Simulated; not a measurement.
Starting geometry of a relaxation of a model of amorphous Ti20O45Nb2, as a machine-learned potential (CHGNet) left it. It is a model cell: composition and starting density were chosen by hand, and all elements were melted together.

```xyz
67
Lattice="9.4007 0.0000 0.0000 0.0000 9.4007 0.0000 0.0000 0.0000 9.4007" Properties=species:S:1:pos:R:3 pbc="T T T"
Ti     7.3161     5.0963     2.3538
Ti     1.6065     6.9206     5.4593
Ti     3.4209     3.9797     0.2497
Ti     7.5838     0.9875     2.3605
Ti     7.7569     3.5351     9.2924
Ti     4.7407     2.9777     3.4052
Ti     3.3838     0.3078     5.1663
Ti     9.2183     2.7005     6.4635
Ti     1.4847     1.8155     3.1700
Ti     9.2080     9.1734     4.9355
Ti     6.4765     0.5266     5.9075
Ti     6.3415     4.1260     5.6574
Ti     5.5366     5.3265     8.2823
Ti     2.8574     4.3282     6.1165
Ti     6.0222     7.9860     3.3533
Ti     0.8149     7.6415     2.0806
Ti     3.4818     7.3048     1.2611
Ti     0.9045     4.6554     1.8996
Ti     3.7306     0.6726     8.4243
Ti     6.5012     8.6469     9.1532
O      9.0052     1.5003     3.5296
O      4.5622     7.1454     2.6550
O      5.8930     0.2752     7.6913
O      8.2229     4.0225     5.8016
O      4.3152     3.7416     5.1151
O      7.6501     1.5697     0.5122
O      3.4237     1.5797     3.6326
O      6.1448     2.1563     5.5387
O      1.6513     4.1180     0.3028
O      8.5927     5.2126     8.6277
O      2.0911     6.0900     2.0477
O      6.0734     1.8166     2.7681
O      4.3416     8.6183     0.0587
O      2.3630     8.6301     2.0112
O      6.4330     4.7641     0.7800
O      0.5823     7.6555     3.9543
O      4.0795     5.8189     0.1375
O      6.3974     6.9754     8.6656
O      1.5423     3.0449     6.1252
O      7.0226     6.5736     3.5526
O      2.5600     5.5650     4.7929
O      8.3986     8.6413     8.6550
O      3.8223     4.3364     7.7203
O      2.8669     8.0713     5.9211
O      6.4037     4.1795     3.7469
O      1.3825     3.5927     3.3311
O      3.9900     3.8246     2.0450
O      9.3249     7.8059     6.3088
O      1.3875     5.8222     7.0183
O      9.2155     2.5461     8.3239
O      6.4889     3.6540     7.9238
O      6.5584     8.7802     1.6973
O      3.7121     1.2192     6.6180
O      1.8029     0.4360     8.4146
O      1.4842     0.6001     4.7828
O      8.5159     3.7043     1.7331
O      5.1312     8.9512     4.8484
O      9.1215     9.0848     1.6139
O      1.2305     7.2944     9.3884
O      1.2479     1.6965     1.3425
O      8.4362     0.9776     6.2522
O      8.9695     6.0666     1.9671
O      7.4601     9.1410     4.2173
O      3.9305     2.1569     9.3297
O      5.8133     5.6715     6.4584
Nb     0.2299     0.7967     9.3898
Nb     0.0379     6.7942     8.0926
```

Calculation: PBE, scalar-relativistic without spin-orbit coupling (plane waves to 420 eV, PAW). Sampling: the zone centre alone; Fermi-Dirac width 0.02 eV; no spin polarisation. The cell may change its shape at fixed volume.

Neighbours within Ti-Ti 3.12 Å, Ti-O 2.58 Å, Ti-Nb 3.12 Å, O-O 1.58 Å, O-Nb 2.53 Å, Nb-Nb 3.12 Å count as bonded. Two cations that share two anions don't count as bonded, nor two that share one unless they lie closer than Ti-Ti 3.04 Å, Ti-Nb 3.04 Å, Nb-Nb 3.04 Å.

**Question.** What does the relaxation do?

**Answer.** The energy falls by 10 meV/atom in 21 steps, and the largest force component goes from 0.76 to 0.028 eV/Å. The calculation finished and met its thresholds. Stress components of up to 4.0 GPa stay. Mean coordination at one set of cut-offs (metal atoms count anions alone where O, N, F or Cl are present): Ti 5.25 to 5.25, O 2.58 to 2.58, Nb 5.50 to 5.50.

**Question.** How do the atoms move (Å, apart from the cell's own change and a common shift)?

**Answer.** 
| atom | dx | dy | dz |
|---|---|---|---|
| Ti19 | -0.43 | 0.05 | -0.02 |
| O54 | -0.34 | 0.08 | -0.18 |
| O64 | -0.36 | 0.06 | -0.13 |
| O49 | -0.05 | 0.13 | 0.32 |
| Ti14 | 0.08 | -0.24 | -0.18 |
| O41 | -0.27 | -0.05 | 0.15 |
| O38 | -0.23 | 0.07 | -0.14 |
| O23 | 0.24 | 0.08 | -0.07 |
| Ti2 | 0.00 | 0.00 | 0.26 |
| Ti5 | 0.08 | 0.20 | -0.03 |
| O33 | -0.19 | 0.07 | -0.09 |
| O34 | 0.09 | -0.10 | 0.17 |
| Ti7 | 0.12 | -0.18 | -0.02 |
| O22 | 0.15 | -0.04 | -0.14 |
| O59 | 0.02 | 0.14 | 0.15 |
| O44 | 0.13 | -0.11 | 0.09 |
| O48 | 0.09 | 0.11 | 0.12 |
| Ti3 | -0.15 | 0.04 | -0.09 |
| Ti16 | 0.08 | -0.02 | 0.16 |
| O46 | 0.13 | -0.12 | 0.03 |
| Ti6 | 0.09 | -0.13 | -0.08 |
| O30 | -0.09 | 0.14 | 0.01 |
| O47 | 0.03 | -0.11 | -0.12 |
| Nb67 | 0.00 | 0.11 | 0.12 |
| Nb66 | -0.16 | -0.03 | 0.04 |
| O65 | -0.08 | -0.02 | -0.14 |
| O29 | -0.12 | 0.09 | 0.07 |
| Ti18 | 0.08 | 0.08 | 0.11 |
| O36 | 0.02 | 0.02 | 0.16 |
| O62 | 0.10 | 0.01 | 0.12 |
| O25 | 0.04 | -0.05 | -0.13 |
| O31 | 0.09 | -0.02 | 0.11 |
| O55 | 0.12 | -0.07 | -0.02 |
| O42 | -0.07 | -0.07 | 0.09 |
| Ti13 | -0.10 | 0.06 | -0.07 |
| O51 | -0.09 | 0.11 | -0.01 |
| O57 | 0.12 | -0.06 | 0.00 |
| Ti11 | 0.12 | 0.03 | -0.05 |
| O40 | 0.13 | -0.02 | 0.01 |
| O50 | -0.09 | 0.10 | 0.01 |
| O37 | -0.11 | 0.00 | -0.08 |
| Ti10 | 0.09 | 0.08 | -0.02 |
| O27 | 0.08 | -0.09 | -0.04 |
| Ti9 | 0.09 | -0.07 | -0.03 |
| O58 | 0.05 | -0.03 | 0.10 |
| O53 | 0.03 | -0.11 | -0.02 |
| O60 | 0.00 | -0.10 | -0.07 |
| O35 | 0.01 | 0.11 | -0.04 |
| O43 | -0.02 | 0.03 | -0.11 |
| O32 | 0.05 | -0.01 | -0.10 |
| O39 | 0.01 | -0.08 | 0.07 |
| Ti15 | 0.08 | -0.07 | 0.00 |
| O61 | 0.10 | -0.02 | 0.00 |
| O26 | 0.10 | 0.02 | 0.02 |
| O28 | 0.04 | 0.01 | -0.09 |
| Ti17 | -0.05 | 0.02 | -0.08 |
| O45 | -0.03 | -0.01 | -0.08 |
| O56 | 0.01 | 0.08 | 0.01 |
| Ti20 | -0.05 | -0.03 | -0.05 |
| O63 | 0.07 | -0.02 | -0.03 |
| O21 | 0.07 | -0.02 | 0.00 |
| Ti4 | 0.02 | -0.04 | 0.01 |
| Ti1 | 0.03 | -0.01 | 0.03 |
| O52 | 0.00 | 0.03 | -0.02 |
| Ti8 | 0.02 | -0.02 | 0.00 |
| Ti12 | -0.01 | 0.00 | 0.03 |
| O24 | -0.02 | 0.00 | 0.01 |
